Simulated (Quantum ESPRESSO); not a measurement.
Output of a Quantum ESPRESSO run (abridged):

```
     Message from routine setup:
     using ibrav=0 with symmetry is DISCOURAGED, use correct ibrav instead
     G-vector sticks info
     --------------------
     sticks:   dense  smooth     PW     G-vecs:    dense   smooth      PW
     Sum        1757     877    277                55515    19597    3287

     bravais-lattice index     =            0
     lattice parameter (alat)  =       7.4380  a.u.
     unit-cell volume          =     411.4924 (a.u.)^3
     number of atoms/cell      =            2
     number of atomic types    =            2
     number of electrons       =        24.00
     number of Kohn-Sham states=           16
     kinetic-energy cutoff     =      50.0000  Ry
     charge density cutoff     =     400.0000  Ry
     scf convergence threshold =      1.0E-10
     mixing beta               =       0.7000
     number of iterations used =            8  plain     mixing
     Exchange-correlation= PBESOL
                           (   1   4  10   8   0   0   0)

     crystal axes: (cart. coord. in units of alat)
               a(1) = (   1.000000   0.000000   0.000000 )
               a(2) = (   0.000000   1.000000   0.000000 )
               a(3) = (   0.000000   0.000000   1.000000 )

     reciprocal axes: (cart. coord. in units 2 pi/alat)
               b(1) = (  1.000000  0.000000  0.000000 )
               b(2) = (  0.000000  1.000000  0.000000 )
               b(3) = (  0.000000  0.000000  1.000000 )

     ./Tl_pbe_v1.2.uspp.F.UPF
     Pseudo is Ultrasoft + core correction, Zval = 13.0
     Using radial grid of  899 points,  6 beta functions with:
     Q(r) pseudized with  6 coefficients,  rinner =    1.100   1.100   1.100
                                                       1.100   1.100

     ./La.GGA-PBE-paw-v1.0.UPF
     Pseudo is Projector augmented-wave + core cor, Zval = 11.0
     Shape of augmentation charge: BESSEL
     Using radial grid of 1101 points,  8 beta functions with:
     Q(r) pseudized with 0 coefficients

     atomic species   valence    mass     pseudopotential
     Tl               13.00   204.38000     Tl( 1.00)
     La               11.00   138.90550     La( 1.00)

     48 Sym. Ops., with inversion, found

   Cartesian axes

     site n.     atom                  positions (alat units)
         1        Tl     tau(   1) = (   0.5000000   0.5000000   0.5000000  )
         2        La     tau(   2) = (   0.0000000   0.0000000   0.0000000  )

     number of k points=    20  Gaussian smearing, width (Ry)=  0.0037
                       cart. coord. in units 2pi/alat
        k(    1) = (   0.0000000   0.0000000   0.0000000), wk =   0.0092593
        k(    2) = (   0.0000000   0.0000000   0.1666667), wk =   0.0555556
        k(    3) = (   0.0000000   0.0000000   0.3333333), wk =   0.0555556
   [... 17 lines left out ...]

     Dense  grid:    55515 G-vectors     FFT dimensions: (  48,  48,  48)

     Smooth grid:    19597 G-vectors     FFT dimensions: (  36,  36,  36)

     Initial potential from superposition of free atoms

     starting charge      23.9866, renormalised to      24.0000

     negative rho (up, down):  4.858E-02 0.000E+00

     Self-consistent Calculation

     iteration #  1     ecut=    50.00 Ry     beta= 0.70
     Davidson diagonalization with overlap
     ethr =  1.00E-02,  avg # of iterations =  1.1

     Threshold (ethr) on eigenvalues was too large:
     Diagonalizing with lowered threshold

     Davidson diagonalization with overlap
     ethr =  1.55E-04,  avg # of iterations =  3.5

     negative rho (up, down):  4.956E-02 0.000E+00

     total energy              =    -596.29155297 Ry
     estimated scf accuracy    <       0.03757260 Ry

     iteration #  2     ecut=    50.00 Ry     beta= 0.70
     Davidson diagonalization with overlap
     ethr =  1.57E-04,  avg # of iterations =  3.9

     negative rho (up, down):  5.050E-02 0.000E+00

     total energy              =    -596.30507820 Ry
     estimated scf accuracy    <       0.01247144 Ry

     iteration #  3     ecut=    50.00 Ry     beta= 0.70
     Davidson diagonalization with overlap
     ethr =  5.20E-05,  avg # of iterations =  2.7

     negative rho (up, down):  5.101E-02 0.000E+00

     total energy              =    -596.30757412 Ry
     estimated scf accuracy    <       0.00044751 Ry

   [... 22 blocks of this kind left out ...]

     iteration # 26     ecut=    50.00 Ry     beta= 0.70
     Davidson diagonalization with overlap
     ethr =  1.12E-12,  avg # of iterations =  4.2

     negative rho (up, down):  5.096E-02 0.000E+00

     total energy              =    -596.30832435 Ry
     estimated scf accuracy    <          1.4E-10 Ry

     iteration # 27     ecut=    50.00 Ry     beta= 0.70
     Davidson diagonalization with overlap
     ethr =  5.78E-13,  avg # of iterations =  4.5

     negative rho (up, down):  5.096E-02 0.000E+00

     End of self-consistent calculation

          k = 0.0000 0.0000 0.0000 (  2517 PWs)   bands (ev):

   -21.0708  -4.5395  -4.5395  -4.5395   0.4886   0.4886   0.6339   0.6339
     0.6339   3.8503  11.5904  11.5904  13.3370  13.3370  13.3370  13.6282

          k = 0.0000 0.0000 0.1667 (  2473 PWs)   bands (ev):

   -21.0608  -4.7018  -4.5327  -4.5327   0.4959   0.5469   0.6372   0.6383
     0.6383   4.2112  11.3701  11.6400  13.0801  13.1963  13.1963  13.5928

   [... 18 blocks of this kind left out ...]

     the Fermi energy is    11.8487 ev

!    total energy              =    -596.30832435 Ry
     estimated scf accuracy    <          4.6E-12 Ry
     smearing contrib. (-TS)   =      -0.00025064 Ry
     internal energy E=F+TS    =    -596.30807371 Ry

     The total energy is F=E-TS. E is the sum of the following terms:
     one-electron contribution =     -21.52270829 Ry
     hartree contribution      =      28.65571027 Ry
     xc contribution           =     -70.32156675 Ry
     ewald contribution        =    -141.45944181 Ry
     one-center paw contrib.   =    -391.66006712 Ry

     convergence has been achieved in  27 iterations

     negative rho (up, down):  5.096E-02 0.000E+00

     Forces acting on atoms (cartesian axes, Ry/au):

     atom    1 type  1   force =     0.00000000    0.00000000    0.00000000
     atom    2 type  2   force =     0.00000000    0.00000000    0.00000000

     Total force =     0.000000     Total SCF correction =     0.000000

     negative rho (up, down):  5.096E-02 0.000E+00
          total   stress  (Ry/bohr**3)                   (kbar)     P=       -6.56
  -0.00004457   0.00000000   0.00000000           -6.56        0.00        0.00
   0.00000000  -0.00004457   0.00000000            0.00       -6.56        0.00
   0.00000000   0.00000000  -0.00004457            0.00        0.00       -6.56

   JOB DONE.
```

### Question
Write an input that gives this output.

### Answer
Other spellings and defaults could give the same log, and not every line can be read from it. The input that was run (DFT, PBEsol, plane waves, SSSP 1.1.2 efficiency (PBE) pseudopotentials):

```fortran
&control
 calculation = 'scf',
 prefix = 'LaTl',
 outdir = './tmp/',
 pseudo_dir = './',
 tprnfor = .true.,
 tstress = .true.,
/
&system
 ibrav = 0,
 celldm(1) = 7.4379620265,
 nat = 2,
 ntyp = 2,
 ecutwfc = 50,
 ecutrho = 400,
 occupations = 'smearing',
 smearing = 'gauss',
 degauss = 0.0036749,
 input_dft = 'pbesol',
/
&electrons
 conv_thr = 1.0d-10,
/
ATOMIC_SPECIES
Tl   204.3800  Tl_pbe_v1.2.uspp.F.UPF
La   138.9055  La.GGA-PBE-paw-v1.0.UPF
CELL_PARAMETERS alat
   1.0000000000     0.0000000000     0.0000000000
   0.0000000000     1.0000000000     0.0000000000
   0.0000000000     0.0000000000     1.0000000000
ATOMIC_POSITIONS crystal
Tl    0.5000000000    0.5000000000    0.5000000000
La    0.0000000000    0.0000000000    0.0000000000
K_POINTS automatic
6 6 6  0 0 0
```

The starting cell comes from a database of published, mostly measured structures (it also holds non-ambient and calculated ones), without a prior relaxation at this level.
